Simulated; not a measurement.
Take BeSe in the zinc blende structure (space group F-43m, No. 216) as the base.

```
BeSe
1.0
    0.00000     2.56446     2.56446
    2.56446     0.00000     2.56446
    2.56446     2.56446     0.00000
Se Be
1 1
Direct
  0.75000   0.75000   0.75000
  0.00000   0.00000   0.00000
```

Levels (PAW): PBEsol (420 eV, no spin-orbit coupling); r2SCAN (500 eV, spin-orbit coupling left out).

Its gap is 2.47 eV with PBEsol and 3.08 eV with r2SCAN.

Now apply this change: hydrostatic tension (pressure −2 GPa).

With PBEsol the gap becomes 2.52 eV.

Problem. If the r2SCAN correction stayed the same, what would the r2SCAN gap be, and what does the r2SCAN run give?

Solution. A rigid correction of +0.61 eV gives 3.13 eV. The r2SCAN run gives 3.14 eV, so the two effects roughly add.

Single points use the geometry relaxed with PBEsol. Load acts through the strain it causes; cell and atoms are relaxed under it. Stability against distortions was not tested.
